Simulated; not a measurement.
**PbI₂ (P3m1, No. 156, 30 atoms in the cell; start mp-580202)**

Computed with r²SCAN+rVV10 (PAW).

Run with plane-wave cutoff 560 eV, 6×6×1 k mesh (along the axes of the cell as run), Fermi–Dirac smearing 0.01 eV, scalar-relativistic PAW data made under PBE.

Cell (relaxed at this level):

```cif
data_I20Pb10
_chemical_formula_sum 'Pb10 I20'
_space_group_name_H-M_alt 'P 1'
_space_group_IT_number 1
_cell_length_a 4.56081
_cell_length_b 4.56081
_cell_length_c 70.53737
_cell_angle_alpha 90.000
_cell_angle_beta 90.000
_cell_angle_gamma 120.000
loop_
_space_group_symop_operation_xyz
  'x, y, z'
loop_
_atom_site_label
_atom_site_type_symbol
_atom_site_fract_x
_atom_site_fract_y
_atom_site_fract_z
_atom_site_occupancy
Pb1 Pb 0.00000 0.00000 0.82671 1
Pb2 Pb 0.33333 0.66667 0.32667 1
Pb3 Pb 0.33333 0.66667 0.52662 1
Pb4 Pb 0.33333 0.66667 0.12673 1
Pb5 Pb 0.00000 0.00000 0.92664 1
Pb6 Pb 0.33333 0.66667 0.42666 1
Pb7 Pb 0.33333 0.66667 0.72655 1
Pb8 Pb 0.33333 0.66667 0.22670 1
Pb9 Pb 0.33333 0.66667 0.02678 1
Pb10 Pb 0.33333 0.66667 0.62661 1
I1 I 0.00000 0.00000 0.10006 1
I2 I 0.33333 0.66667 0.89996 1
I3 I 0.00000 0.00000 0.59995 1
I4 I 0.66667 0.33333 0.85338 1
I5 I 0.00000 0.00000 0.30000 1
I6 I 0.00000 0.00000 0.20003 1
I7 I 0.00000 0.00000 0.39999 1
I8 I 0.66667 0.33333 0.15340 1
I9 I 0.66667 0.33333 0.35334 1
I10 I 0.33333 0.66667 0.80004 1
I11 I 0.00000 0.00000 0.00012 1
I12 I 0.66667 0.33333 0.55329 1
I13 I 0.66667 0.33333 0.05345 1
I14 I 0.66667 0.33333 0.65328 1
I15 I 0.66667 0.33333 0.75320 1
I16 I 0.66667 0.33333 0.95329 1
I17 I 0.66667 0.33333 0.25336 1
I18 I 0.00000 0.00000 0.49995 1
I19 I 0.00000 0.00000 0.69988 1
I20 I 0.66667 0.33333 0.45333 1
```

| Item | Value |
|---|---|
| band gap | 2.58 eV |

Spin–orbit coupling is not included; with these elements it can move the gap by several tenths of an eV or more.

Static lattice: no zero-point or thermal effects.

A start named mp-… is a Materials Project structure, which need not be a measured phase.
